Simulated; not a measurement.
Consider a 16-atom cell of (Zn,Cd)S started in the wurtzite structure, site fractions Zn 0.125, Cd 0.875, short-range order -0.14 in the first shell of the mixed sites (0 is random, a negative value favours unlike neighbours), space group Pm at the end. Its start:

```
CELL_PARAMETERS angstrom
      8.33000     0.00000     0.00000
      0.00000     7.21317    -0.00004
      0.00000    -0.00004     6.79117
ATOMIC_POSITIONS crystal
  Zn 0.00000 0.33337 0.00054
  Cd 0.50000 0.33066 0.99903
  Cd 0.24581 0.83460 0.99950
  Cd 0.75419 0.83460 0.99950
  Cd 0.24581 0.16947 0.50199
  Cd 0.75419 0.16947 0.50199
  Cd 0.50000 0.66675 0.50080
  Cd 0.00000 0.66110 0.50198
  S  0.00000 0.33342 0.35170
  S  0.50000 0.33223 0.37659
  S  0.24908 0.83395 0.37663
  S  0.75092 0.83395 0.37663
  S  0.23516 0.17578 0.88155
  S  0.76484 0.17578 0.88155
  S  0.50000 0.66857 0.87672
  S  0.00000 0.64632 0.88130
```

The mixing enthalpy is taken against the end members in the wurtzite type (which need not be the stable form of ZnS), relaxed in the same cell and mesh.

All values below come from PBE (plane waves to 420 eV, PAW). Scalar-relativistic, without spin–orbit coupling; PBE gaps are too small against experiment. Its k-point mesh 3×4×4, Fermi–Dirac width 0.01 eV.

```json
[
 {"end member": "ZnS", "weight": "0.125", "volume per atom (Å³)": "20.18", "PBE gap (eV)": "2.08"},
 {"end member": "CdS", "weight": "0.875", "volume per atom (Å³)": "25.99", "PBE gap (eV)": "1.12"}
]
```

### Question
Predict the alloy's volume, bond lengths, mixing enthalpy and gap.

### Answer
* **volume per atom**: 25.21 Å³
* **Cd–S bonds**: 2.564 Å on average, from 2.548 to 2.594 (28)
* **S–Zn bonds**: 2.383 Å on average, from 2.374 to 2.389 (4)
* **mixing enthalpy per site of the mixed sublattice**: 10 meV
* **departure of the mean lattice parameter from Vegard's line**: under 0.15 %, inside the noise of the relaxations
* **PBE gap over the mesh and listed points off it**: 1.18 eV
